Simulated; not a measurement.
AlB2-type YGa2: properties by level of theory

| level (code) | equilibrium lattice constant a (Å) | lattice parameter c (Å) |
|---|---|---|
| LDA | 4.122 | 3.981 |
| PBE | 4.222 | … |
| PBEsol | … | … |

**Question.** What belongs in the gaps?

**Answer.** 
- PBE, lattice parameter c (Å): 4.103
- PBEsol, equilibrium lattice constant a (Å): 4.169
- PBEsol, lattice parameter c (Å): 4.023

The program's density-functional and Hartree–Fock values are scalar-relativistic unless marked +SOC, with PAW data made under PBE.

Static lattice: no zero-point or thermal effects.
